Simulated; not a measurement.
The parent structure is a 16-atom supercell of CdO in the rock salt structure (space group Fm-3m, No. 225; a = 4.706 Å) at its relaxed geometry.

Calculations: r2SCAN (plane waves to 500 eV, PAW, no spin-orbit coupling).

Before the change:

The mean distance from the defect site to its nearest host atoms comes out as 2.35 Å. The pressure comes out as 0.00 GPa.

Perturbation: a neutral O vacancy, atoms relaxed at fixed cell, starting from a slightly rattled geometry.

### Question
How does this affect the mean distance from the defect site to its nearest host atoms and pressure?

### Answer
The mean distance from the defect site to its nearest host atoms falls by 0.03 Å, from 2.35 Å to 2.32 Å; the pressure goes from zero to -0.56 GPa.

In so small a cell the defect repeats every few ångströms: this is an ordered compound, not a dilute defect. The defect cell is not spin-polarised.

The program is an electronic-structure code.
